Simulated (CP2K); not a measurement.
Checking a run of CP2K on Sb2Te3 (R-3m, 5 atoms in the cell). The aim is a self-consistent single point with DFT PBEsol, GPW, TZVP-MOLOPT-SR-GTH basis, GTH-PBE potentials (GTH_POTENTIALS).

Input:

```
&GLOBAL
  PROJECT bulk
  RUN_TYPE ENERGY_FORCE
  PRINT_LEVEL MEDIUM
&END GLOBAL
&FORCE_EVAL
  METHOD Quickstep
  STRESS_TENSOR ANALYTICAL
  &DFT
    BASIS_SET_FILE_NAME BASIS_MOLOPT_UCL
    POTENTIAL_FILE_NAME GTH_POTENTIALS
    &QS
      METHOD GPW
      EPS_DEFAULT 1E-10
    &END QS
    &MGRID
      CUTOFF 400
      REL_CUTOFF 50
      NGRIDS 4
    &END MGRID
    &SCF
      SCF_GUESS ATOMIC
      EPS_SCF 1E-7
      MAX_SCF 100
      ADDED_MOS 6
      &DIAGONALIZATION
        ALGORITHM STANDARD
      &END DIAGONALIZATION
      &MIXING
        METHOD BROYDEN_MIXING
        ALPHA 0.3
        NBUFFER 10
      &END MIXING
      &SMEAR ON
        METHOD METHFESSEL_PAXTON
        SIGMA [eV] 0.1
      &END SMEAR
    &END SCF
    &KPOINTS
      SCHEME MACDONALD 5 5 5 0.1 0.1 0.1
    &END KPOINTS
    &XC
      &XC_FUNCTIONAL
        &PBE
          PARAMETRIZATION PBESOL
        &END PBE
      &END XC_FUNCTIONAL
    &END XC
    &PRINT
      &MO
        EIGENVALUES T
        OCCUPATION_NUMBERS T
        NDIGITS 8
        FILENAME mo
        &EACH
          QS_SCF 0
        &END EACH
        ADD_LAST NUMERIC
      &END MO
      &MULLIKEN ON
      &END MULLIKEN
    &END PRINT
  &END DFT
  &SUBSYS
    &CELL
      A 10.88003000 0.00000000 0.00000000
      B 10.02875900 4.21889400 0.00000000
      C 10.02875800 2.02356400 3.70192600
      PERIODIC XYZ
    &END CELL
    &COORD
      SCALED
      Sb       0.60420000     0.60420000     0.60420000
      Sb       0.39580000     0.39580000     0.39580000
      Te       0.78254300     0.78254300     0.78254300
      Te       0.21745700     0.21745700     0.21745700
      Te       0.00000000     0.00000000     0.00000000
    &END COORD
    &KIND Sb
      BASIS_SET TZVP-MOLOPT-SR-GTH-q5
      POTENTIAL GTH-PADE-q5
    &END KIND
    &KIND Te
      BASIS_SET TZVP-MOLOPT-SR-GTH-q6
      POTENTIAL GTH-PADE-q6
    &END KIND
  &END SUBSYS
  &PRINT
    &FORCES ON
    &END FORCES
    &STRESS_TENSOR ON
    &END STRESS_TENSOR
  &END PRINT
&END FORCE_EVAL
```

Output, abridged:

```
 GLOBAL| Method name                                                        CP2K
 GLOBAL| Project name                                                       bulk
 GLOBAL| Run type                                                   ENERGY_FORCE

   [... lines left out ...]
 BRILLOUIN| List of Kpoints [2 Pi/Bohr]                                       63
 BRILLOUIN| Number           Weight            X              Y              Z
 BRILLOUIN|     1           0.01600       -0.30000       -0.30000       -0.30000
 BRILLOUIN|     2           0.01600       -0.30000       -0.30000       -0.10000
 BRILLOUIN|     3           0.01600       -0.30000       -0.30000        0.10000
   [... 60 lines left out ...]
 *******************************************************************************

 Extrapolation method: initial_guess

 Re-scaling the density matrix to get the right number of electrons
                  # Electrons              Trace(P)               Scaling factor
                           28                28.000                        1.000

 Number of electrons:                                                         28
 Number of occupied orbitals:                                                 14
 Number of molecular orbitals:                                                20

 Number of orbital functions:                                                 85
 Number of independent orbital functions:                                     85
 SCF WAVEFUNCTION OPTIMIZATION

  Step     Update method      Time    Convergence         Total energy    Change
     1 NoMix/Diag. 0.30E+00      -     0.50255198       -36.0346326111 -3.60E+01
     2 Broy./Diag. 0.30E+00      -     0.10069898       -36.1501238748 -1.15E-01
     3 Broy./Diag. 0.30E+00      -     0.06807021       -36.0855532319  6.46E-02
     4 Broy./Diag. 0.30E+00      -     0.02642512       -36.0064712569  7.91E-02
     5 Broy./Diag. 0.30E+00      -     0.01350673       -35.9403523662  6.61E-02
     6 Broy./Diag. 0.30E+00      -     0.00023813       -35.9278270123  1.25E-02
   [... 3 lines left out ...]
    10 Broy./Diag. 0.30E+00      -     0.00001040       -35.9287480351 -2.95E-05
    11 Broy./Diag. 0.30E+00      -     0.00000399       -35.9287259701  2.21E-05
    12 Broy./Diag. 0.30E+00      -     0.00000072       -35.9287192536  6.72E-06
    13 Broy./Diag. 0.30E+00      -     0.00000010       -35.9287192962 -4.27E-08
  *** SCF run converged in    13 steps ***

  Overlap energy of the core charge distribution:               0.00000000017080
  Self energy of the core charge distribution:                -76.89109917562422
  Core Hamiltonian energy:                                     15.30449706617738
  Hartree energy:                                              33.77962028166669
  Exchange-correlation energy:                                 -8.12174150596997
  Smearing free energy correction:                              0.00000403733362
  Fermi energy:                                                 0.15181175061784

  Total energy:                                               -35.92871929624516

                     Mulliken Population Analysis

   [... lines left out ...]
 STRESS|                        x                   y                   z
 STRESS|      x       -2.07439170905E+04  -2.54370594382E+02  -1.50691102136E+02
 STRESS|      y       -2.54370594382E+02  -1.95351518808E+04  -3.04590471296E+01
 STRESS|      z       -1.50691102136E+02  -3.04590471296E+01  -1.95019317977E+04
 STRESS| 1/3 Trace                                            -1.99270002563E+04
```

### Question
Is this run sound? If not, what is wrong?

### Answer
The run is not sound. The fault is the GTH-PADE potentials, which were made for LDA, under the gradient-corrected PBEsol. A pseudopotential or PAW dataset holds the core screening of the functional that it was made with. To fix it, use the GTH-PBE potentials that the aim names: they were made for PBE, which is of the same family as PBEsol, and are a common stand-in. The run converged in 13 iterations without an error; against the sound input the pressure goes from 0.18 to -1.99 GPa, the largest force goes from 0.288 to 0.099 eV/Å and the gap on the mesh goes from 0.391 to 0.429 eV.

The sound input it was made from differs as follows (other fixes are possible):
```diff
-      POTENTIAL GTH-PADE-q5
+      POTENTIAL GTH-PBE-q5
-      POTENTIAL GTH-PADE-q6
+      POTENTIAL GTH-PBE-q6
```

With that input, the run converged in 13 iterations: free energy E − TS -966.0152 eV; top of the valence band (on the code's own zero) 4.25 eV; gap on the k-point mesh 0.39 eV; pressure 0.18 GPa; largest force (vector length) 0.288 eV/Å (DFT PBEsol, GPW, TZVP-MOLOPT-SR-GTH basis, GTH-PBE potentials (GTH_POTENTIALS)).

On the sound input: the starting cell comes from a database of computed structures (which also holds hypothetical and non-ambient phases and stackings), without a prior relaxation at this level. Spin-orbit coupling is off. Values carry the incompleteness of an atom-centred basis. The GTH-PBE potentials were made for PBE, not PBEsol, so some mismatch remains. The shifted k-point mesh misses Γ, so the gap on it can be larger than the true gap at this level.
